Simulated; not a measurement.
Functionals compared on CH3 on the 1x1 (100) surface of fcc Cu, one in a 2x2 cell, started at the site 'hollow Cu-Cu-Cu-Cu over Cu at depth 1.8 Å', in the program (plane waves, PAW). The structure was relaxed with PBE; the other rows are single points on it, each with its references at the same level. Cutoff 420 eV (500 eV for r2SCAN).

Slab: 20 atoms, 5.3 Å thick at the start under the adsorbate (thin: gaps and levels are the slab's own); k 6x6x1, smearing 0.1 eV, dipole-corrected; 8 atoms held, the rest relaxed; symmetry of the start imposed; spin-polarised, no spin-orbit, no U, no dispersion correction. The starting moment vanished. At the end it is bonded to 2 Cu. In PBE it is, or lies within 0.03 eV of, the lowest of the starts that converged. These notes are the PBE run's. r2SCAN: The program's check for a lower electronic state was not made. Adsorption energies are against CH4(g) − ½ H2(g). A negative adsorption energy means that the adsorbate is more stable on the surface than in its reference.

| functional | adsorption energy (eV) | work function of the top face (eV) | change of the work function (eV) | magnetic moment of the cell (μB) | rough cost of the single point |
|---|---|---|---|---|---|
| PBE | 1.01 | 3.98 | -0.57 | 0.00 | – |
| RPBE | 1.23 | 3.87 | -0.50 | 0.00 | around 12 core-minutes (rough) |
| r2SCAN | 0.83 | 3.99 | -0.55 | 0.00 | around 21 core-minutes (rough) |

The program is a code for electronic structure.
